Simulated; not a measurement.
An input (PBEsol, no SOC):

Input:
```yaml
crystal:
  lattice:
    - [-4.6544217821, 4.6544217821, 2.3386289871]
    - [4.6544217821, -4.6544217821, 2.3386289871]
    - [4.6544217821, 4.6544217821, -2.3386289871]
  atoms:
    - { symbol: V, position: [0.7750978768, 0.0747300831, 0.8498279598] }
    - { symbol: V, position: [0.2249021232, 0.9252699169, 0.1501720402] }
    - { symbol: V, position: [0.0747300831, 0.2249021232, 0.2996322063] }
    - { symbol: V, position: [0.9252699169, 0.7750978768, 0.7003677937] }
    - { symbol: V, position: [0.7249021232, 0.5747300831, 0.2996322063] }
    - { symbol: V, position: [0.2750978768, 0.4252699169, 0.7003677937] }
    - { symbol: V, position: [0.4252699169, 0.7249021232, 0.1501720402] }
    - { symbol: V, position: [0.5747300831, 0.2750978768, 0.8498279598] }
    - { symbol: V, position: [0.25, 0.75, 0.5] }
    - { symbol: V, position: [0.75, 0.25, 0.5] }
    - { symbol: Si, position: [0.1660142374, 0.6660142374, 0.8320284748] }
    - { symbol: Si, position: [0.8339857626, 0.3339857626, 0.1679715252] }
    - { symbol: Si, position: [0.6660142374, 0.8339857626, 0.5] }
    - { symbol: Si, position: [0.3339857626, 0.1660142374, 0.5] }
    - { symbol: Si, position: [0.75, 0.75, 0] }
    - { symbol: Si, position: [0.25, 0.25, 0] }
basis: { ecutwfc: 420, ecutrho_ratio: 4, xc_grid: 2, fft_grid_basis: typed }
kpoints: { mp_grid: { grid: [9, 9, 9] } }
hamiltonian:
  xc: pbesol
  dispersion: none
  pseudopotentials: { kind: paw }
scf: { occupations: { method: fermi_dirac, width: 0.05 }, convergence: { dr2_threshold: 0.0000000016 } }
output: { forces: true, stress: true }
```

Task: Which symmetry and how many k-points will the program report, and about how many plane waves at Γ?

Result: Space group I4/mcm (ITA 140) with 16 operations, k-points 75 of 729, and 3955 plane waves at Γ.

Stability against distortions was not tested. Starting moments died away, wholly or in part, for the base; another magnetic solution may exist. All final runs are without spin polarisation. The cell is V₅Si₃ (space group I4/mcm, No. 140).
